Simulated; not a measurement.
**A computed series for ZnS: response to strain**

The parent structure is ZnS in the zinc blende structure (space group F-43m, No. 216; a = 5.443 Å). Axes: x, y, z lie along the cube axes.

Strains are applied to the cell and any free atomic positions relax; under biaxial strain the out-of-plane vector relaxes too.

Computed with PBE, no spin-orbit coupling.

Notes on the quantities. pressure: mean of the normal stresses, compression positive.

```tsv
variant	ratio −ε⊥/ε∥	band gap	pressure
base	–	2.02 eV	0.01 GPa
biaxial strain −2.00 %, plane normal [001], relaxed out of plane	1.14	2.03 eV	1.25 GPa
biaxial strain −1.50 %, plane normal [001], relaxed out of plane	1.14	2.03 eV	0.93 GPa
biaxial strain −1.00 %, plane normal [001], relaxed out of plane	1.15	2.03 eV	0.61 GPa
biaxial strain −0.50 %, plane normal [001], relaxed out of plane	–	2.02 eV	0.30 GPa
biaxial strain +0.50 %, plane normal [001], relaxed out of plane	–	1.97 eV	-0.29 GPa
biaxial strain +1.00 %, plane normal [001], relaxed out of plane	1.15	1.93 eV	-0.57 GPa
biaxial strain +1.50 %, plane normal [001], relaxed out of plane	___	___	___
biaxial strain +2.00 %, plane normal [001], relaxed out of plane	1.17	1.85 eV	-1.11 GPa
biaxial strain +3.00 %, plane normal [001], relaxed out of plane	1.17	1.77 eV	-1.62 GPa
```

Problem. Complete the table.

Solution. 
- biaxial strain +1.50 %, plane normal [001], relaxed out of plane, ratio −ε⊥/ε∥: 1.16
- biaxial strain +1.50 %, plane normal [001], relaxed out of plane, band gap: 1.89 eV
- biaxial strain +1.50 %, plane normal [001], relaxed out of plane, pressure: -0.84 GPa

Whether these cells are dynamically stable was not tested.
